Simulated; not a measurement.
Take Au in the hcp (Mg type) structure (space group P6_3/mmc, No. 194; relaxed with 0.1 eV smearing) as the base.

```yaml
crystal:
  lattice:
    - [2.86173, 0.00000, 0.00000]
    - [-1.43086, 2.47833, 0.00000]
    - [0.00000, 0.00000, 4.80238]
  atoms:
    - { symbol: Au, position: [0.33333, 0.66667, 0.25000] }
    - { symbol: Au, position: [0.66667, 0.33333, 0.75000] }
```

Cartesian axes are those of the cell as printed.

Level of theory: PBEsol (PAW, scalar-relativistic without spin-orbit coupling).

Strains are applied to the cell and any free atomic positions relax; under biaxial strain the out-of-plane vector relaxes too.

One change was made to it. Results:

```csv
quantity,base,after
shortest interatomic distance,2.862 Å,2.826 Å
"pressure (mean of the normal stresses, compression positive)",0.0 GPa,2.3 GPa
```

Which of these changes matches the shifts?
(A) biaxial strain −1.59 %, plane normal [001], relaxed out of plane
(B) uniaxial strain ε_xx = +2.30 %
(C) biaxial strain +4.59 %, plane normal [001], relaxed out of plane
(D) biaxial strain −0.43 %, plane normal [001], relaxed out of plane
(E) biaxial strain −1.24 %, plane normal [001], relaxed out of plane

E, biaxial strain −1.24 %, plane normal [001], relaxed out of plane. For comparison, the pressure in the other runs: uniaxial strain ε_xx = +2.30 % gives -3.7 GPa; biaxial strain +4.59 %, plane normal [001], relaxed out of plane gives -4.5 GPa; biaxial strain −0.43 %, plane normal [001], relaxed out of plane gives 0.7 GPa; biaxial strain −1.59 %, plane normal [001], relaxed out of plane gives 3.1 GPa.

No phonon test of stability was made. The base started in Cmcm and relaxed to P6_3/mmc at this level. This is not the structure that Au has at room temperature and ambient pressure.
